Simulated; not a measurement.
## What pressure −1 GPa does to KNbO3

Consider KNbO3 in the cubic perovskite structure (space group Pm-3m, No. 221; a = 3.996 Å).

One thing is altered: hydrostatic tension (pressure −1 GPa).

Calculations: DFT with r2SCAN, PAW potentials and a 500 eV plane-wave cutoff, without spin-orbit coupling. Settings: 8×8×8 k-points, 0.05 eV Fermi–Dirac smearing.

The volume per atom increases by 0.07 Å³, from 12.76 Å³ to 12.83 Å³ and the density shrinks by 0.02 g/cm³ (4.68 g/cm³ → 4.66 g/cm³). The shortest interatomic distance grows by 0.0035 Å to 2.002 Å and the band gap falls by 0.01 eV (1.95 eV → 1.94 eV). The gap character stays indirect, R → Γ and the smallest direct gap decreases by 0.01 eV (2.63 eV → 2.62 eV). The width of the top valence band remains 1.10 eV.

Load acts through the strain it causes; cell and atoms are relaxed under it. Whether these cells are dynamically stable was not tested. Many cubic perovskites are stable only at high temperature; tilts and polar distortions were not tested. This is not the structure that KNbO3 has at room temperature and ambient pressure.
